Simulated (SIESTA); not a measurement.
**Convergence study of the SCF threshold for I (Cm, 4 atoms in the cell)**

```
I
1.0
    2.40218    -3.64590     0.00000
    2.40218     3.64590     0.00000
    0.00000     0.00000     9.81937
I
4
Direct
  0.84600   0.84600   0.88809
  0.65400   0.65400   0.38300
  0.34600   0.34600   0.61700
  0.15400   0.15400   0.11700
```

Level of theory: GGA PBE, numerical atomic orbitals DZP, PseudoDojo PBE standard norm-conserving potentials (rewritten from UPF to PSML) (SIESTA).

Base settings: XC.functional = GGA; XC.authors = PBE; potentials = PseudoDojo PBE standard; PAO.BasisSize = DZP; PAO.EnergyShift = 0.01 Ry; MeshCutoff = 300 Ry; kgrid.MonkhorstPack = 6 6 3; OccupationFunction = FD; ElectronicTemperature = 0.02 eV; MaxSCFIterations = 150.

In this ladder: SCF.DM.Tolerance = default; SCF.DM.Converge = false; SCF.H.Converge = false; SCF.FreeE.Converge = true.

The mesh stays at the base's, so the ladder's end is converged at best in this setting alone.

Only quantities that move along the ladder and can be compared are tabulated.

The starting cell has typed, rounded lattice constants, without a prior relaxation at this level. Its lattice was rescaled by up to half a per cent. One atom was moved a little off its site on purpose. Spin-orbit coupling is off. Values carry the incompleteness of an atom-centred basis. In the base run, forces exceed 1 eV/Å.

Steps (SCF.FreeE.Tolerance): 1.0E-01 eV; 1.0E-02 eV; 1.0E-03 eV; 1.0E-04 eV; 1.0E-05 eV; 1.0E-06 eV; 1.0E-07 eV; 1.0E-08 eV; 1.0E-10 eV; 1.0E-12 eV.

Task: What is the coarsest SCF.FreeE.Tolerance that holds the forces within 0.01 eV/Å of the last step, with all finer ones?

Result: 1.0E-03 eV; the step before is off by 0.024 eV/Å.

Task: What is the coarsest SCF.FreeE.Tolerance that holds the gap on the mesh within 0.05 eV of the last step, with all finer ones?

Result: 1.0E-03 eV; the step before is off by 0.062 eV.

Task: What is the coarsest SCF.FreeE.Tolerance that holds the pressure within 0.1 GPa of the last step, with all finer ones?

Result: 1.0E-02 eV; the step before is off by 0.13 GPa.

```csv
SCF.FreeE.Tolerance,free energy less the last step's (meV/atom),pressure (GPa),largest difference of a force vector from the last step's (eV/Å),gap on the mesh (eV)
1.0E-01 eV,2.35,-0.71,0.075,1.243
1.0E-02 eV,0.61,-0.60,0.024,1.171
1.0E-03 eV,0.01,-0.58,0.004,1.118
1.0E-04 eV,0.00,-0.58,0.001,1.112
1.0E-05 eV,0.00,-0.58,0.000,1.111
1.0E-06 eV,0.00,-0.58,0.000,1.110
1.0E-07 eV,0.00,-0.58,0.000,1.110
1.0E-08 eV,0.00,-0.58,0.000,1.110
1.0E-10 eV,0.00,-0.58,0.000,1.109
1.0E-12 eV,0.00,-0.58,0.000,1.109
```
